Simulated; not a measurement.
Here is the system:

```xyz
2
Lattice="0.0000 3.3182 3.3182 3.3182 0.0000 3.3182 3.3182 3.3182 0.0000" Properties=species:S:1:pos:R:3 pbc="T T T"
In     0.0000     0.0000     0.0000
Sb     1.6591     1.6591     1.6591
```

Level of theory: PBEsol, rigid bands (plane waves, PAW, scalar-relativistic). Condition of this run: hydrostatic pressure -2 GPa (the target of the relaxation). How the cell was made: cell and atoms relaxed with PBEsol, then loaded as said.

Question: Is this a good metal at this level?

Answer: No. No gap is resolved, and few carriers conduct, as in a semimetal or a zero-gap semiconductor. N(E_F) = 0.0070 states/eV a cell at 300 K and the Drude plasma energy along the best axis is 0.196 eV, against 9 to 13 eV for Cu, Ag and Al at such levels.

Spin-orbit coupling is left out; it can open or close a small gap.
